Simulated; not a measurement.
The parent structure is NbN in the rock salt structure (space group Fm-3m, No. 225; a = 4.380 Å).

Now apply this change: full substitution Nb → Al; the structure is relaxed again.

Levels (PAW): PBEsol (420 eV, scalar-relativistic without spin-orbit coupling); r2SCAN (500 eV, scalar-relativistic without spin-orbit coupling); HSE06 (420 eV, no spin-orbit coupling).

One geometry, relaxed with PBEsol, under each level:

Notes on the quantities. hole mass: degenerate bands, along [100].

```csv
level,band gap,lowest conduction level above the VBM at special points,electron mass,hole mass,pressure
PBEsol,4.55 eV,X 4.55 eV; Γ 5.63 eV; U 5.76 eV; K 5.76 eV,"0.58 mₑ along k, 0.33 mₑ across (at X)","0.33, 0.91, 0.91 mₑ (at Γ)",0.00 GPa
r2SCAN,___,___,___,___,___
HSE06,6.02 eV,X 6.02 eV; Γ 7.18 eV; U 7.27 eV,–,–,–
```

Problem. Give the withheld r2SCAN results.

Solution. 
- r2SCAN, band gap: 5.47 eV
- r2SCAN, lowest conduction level above the VBM at special points: X 5.47 eV; Γ 6.45 eV; U 6.70 eV; K 6.70 eV
- r2SCAN, electron mass: 0.57 mₑ along k, 0.34 mₑ across (at X)
- r2SCAN, hole mass: 0.33, 0.90, 0.90 mₑ (at Γ)
- r2SCAN, pressure: -1.52 GPa

Single points use the geometry relaxed with PBEsol. Their cutoffs differ, which shifts pressures a little. HSE06 gaps are upper bounds (no full band path). Effective masses come from finite differences of ±0.01 Å⁻¹. Along k means along the line from Γ to the band edge. Whether these cells are dynamically stable was not tested. For AlN in this form, whether it has been made was not checked. All final runs are without spin polarisation. This is not the structure that AlN has at room temperature and ambient pressure.
